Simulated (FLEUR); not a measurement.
Worked example: self-consistent single point of a (001) slab of Be (cut from a parent of space group no. 194; 4 atoms in the cell) in FLEUR.

Level of theory: PBE, all-electron FLAPW (FLEUR, film geometry), scalar-relativistic valence.

```
Be
1.0
    2.27855     0.00000     0.00000
   -1.13928     1.97328     0.00000
    0.00000     0.00000    19.34311
Be
4
Cartesian
  1.13928   0.65776   7.00000
  0.00000   1.31552   8.78102
  1.13928   0.65776  10.56209
  0.00000   1.31552  12.34311
```

Reference input (self-consistent single point, DFT, PBE, all-electron FLAPW (FLEUR, film geometry), scalar-relativistic valence): Kmax = 4.2 1/bohr; GmaxXC = 12.6 1/bohr; xcFunctional = pbe; jspins = 1; l_soc = F; mode = hist; fermiSmearingEnergy = 0.00367493 Htr; mesh (inpgen div1-3) = 8 8 1; inpgen gamma flag = true; Gmax = 12.6 1/bohr; numbands = 0; maxIterBroyd = 15. This run's input differs from it in these lines:

```diff
@@ -43,3 +43,3 @@
       <xi:include xmlns:xi="http://www.w3.org/2001/XInclude" href="sym.xml"> </xi:include>
-      <filmLattice scale="1.0" dVac="16.2800" dTilda="18.7800">
+      <filmLattice scale="1.0" dVac="16.2800" dTilda="22.7800">
          <bravaisMatrixFilm>
```

Log, with long lists cut:

```
 Iteration:     1   Distance:       9.34545748 me/bohr^3
 Iteration:     2   Distance:       8.84216456 me/bohr^3
 Iteration:     3   Distance:       2.29774842 me/bohr^3
************FLEUR-Warning*****************
Error message: Too low eigenvalue detected
Error occurred in subroutine: fermi
Hint: If the lowest eigenvalue is more than 1Htr below the lowest energy parameter, you probably have picked up a ghoststate
Error from PE:0/1
Warnings not ignored. To make the warning nonfatal create a file 'JUDFT_WARN_ONLY' in the working directory or start FLEUR with the -warn_only command line option.
```

The program stopped with an error at about iteration 3. 

The starting cell has typed, rounded lattice constants, without a prior relaxation at this level. The slab is cut from that crystal, and its faces are unrelaxed. Its lattice was rescaled by up to half a per cent. Values depend on the basis (sphere radii, cutoffs, local orbitals), which need not be converged.
